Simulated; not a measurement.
Start of a relaxation of fluorite-type CoSi2 (0 0 1) on zinc-blende GaP (0 0 1) (film strained to the substrate, started from cuts of the bulks and a machine-learned relaxation; slabs Ga6P5 and Co4Si8, which can lie off the formulas), prepared with a machine-learned potential:

```yaml
crystal:
  lattice:
    - [3.89423, 0.00000, -0.02662]
    - [0.00000, 3.89423, -0.04470]
    - [0.45231, 0.96880, 25.94312]
  atoms:
    - { symbol: Ga, position: [0.98299, 0.86784, 0.11910] }
    - { symbol: Ga, position: [0.49804, 0.57538, 0.02151] }
    - { symbol: Ga, position: [0.96758, 0.86430, 0.32944] }
    - { symbol: Ga, position: [0.47279, 0.37263, 0.22414] }
    - { symbol: Ga, position: [0.97334, 0.83147, 0.53990] }
    - { symbol: Ga, position: [0.46477, 0.34753, 0.43425] }
    - { symbol: P, position: [0.99300, 0.37204, 0.06437] }
    - { symbol: P, position: [0.96906, 0.37204, 0.27663] }
    - { symbol: P, position: [0.47904, 0.87750, 0.17100] }
    - { symbol: P, position: [0.96305, 0.34253, 0.48788] }
    - { symbol: P, position: [0.46470, 0.85636, 0.38231] }
    - { symbol: Co, position: [0.01605, 0.42137, 0.77709] }
    - { symbol: Co, position: [0.51774, 0.93101, 0.67568] }
    - { symbol: Co, position: [0.00210, 0.38670, 0.97686] }
    - { symbol: Co, position: [0.51034, 0.90179, 0.87619] }
    - { symbol: Si, position: [0.52048, 0.44696, 0.72883] }
    - { symbol: Si, position: [0.01917, 0.93620, 0.72901] }
    - { symbol: Si, position: [0.02143, 0.04665, 0.62729] }
    - { symbol: Si, position: [0.52490, 0.44674, 0.63061] }
    - { symbol: Si, position: [0.50604, 0.38398, 0.92712] }
    - { symbol: Si, position: [0.00616, 0.89762, 0.93123] }
    - { symbol: Si, position: [0.01516, 0.91419, 0.82866] }
    - { symbol: Si, position: [0.51411, 0.41125, 0.82862] }
```

Computed with PBE (plane waves to 420 eV, PAW). Spin–orbit coupling is left out; the runs are not spin-polarised. Its k-point mesh 8×8×1, Fermi–Dirac width 0.05 eV.

Held fixed: cell quantities a, b, gamma; free forces relaxed under 0.04 eV/Å.

**Question.** What does it relax into, and how much energy is released?

**Answer.** The energy falls by 0.672 eV, and the end has space group P1.

```yaml
crystal:
  lattice:
    - [3.89429, -0.00002, -0.01465]
    - [0.00054, 3.89406, 0.05748]
    - [0.53241, 1.65016, 25.99733]
  atoms:
    - { symbol: Ga, position: [0.99044, 0.85963, 0.12395] }
    - { symbol: Ga, position: [0.50164, 0.51601, 0.01941] }
    - { symbol: Ga, position: [0.96610, 0.75165, 0.33634] }
    - { symbol: Ga, position: [0.47833, 0.30737, 0.23035] }
    - { symbol: Ga, position: [0.90999, 0.63845, 0.55031] }
    - { symbol: Ga, position: [0.45888, 0.19614, 0.44216] }
    - { symbol: P, position: [0.99611, 0.38967, 0.06936] }
    - { symbol: P, position: [0.97241, 0.27960, 0.28302] }
    - { symbol: P, position: [0.48446, 0.83551, 0.17690] }
    - { symbol: P, position: [0.95287, 0.16747, 0.49537] }
    - { symbol: P, position: [0.46030, 0.72391, 0.38906] }
    - { symbol: Co, position: [0.03087, 0.51849, 0.77217] }
    - { symbol: Co, position: [0.53525, 0.07236, 0.67012] }
    - { symbol: Co, position: [0.00664, 0.42667, 0.97389] }
    - { symbol: Co, position: [0.51848, 0.96601, 0.87270] }
    - { symbol: Si, position: [0.53760, 0.54538, 0.72209] }
    - { symbol: Si, position: [0.02856, 0.04367, 0.72358] }
    - { symbol: Si, position: [0.03887, 0.09532, 0.62699] }
    - { symbol: Si, position: [0.46035, 0.60002, 0.61748] }
    - { symbol: Si, position: [0.51259, 0.43839, 0.92187] }
    - { symbol: Si, position: [0.01257, 0.94816, 0.92431] }
    - { symbol: Si, position: [0.02391, 0.99139, 0.82365] }
    - { symbol: Si, position: [0.52484, 0.49282, 0.82266] }
```
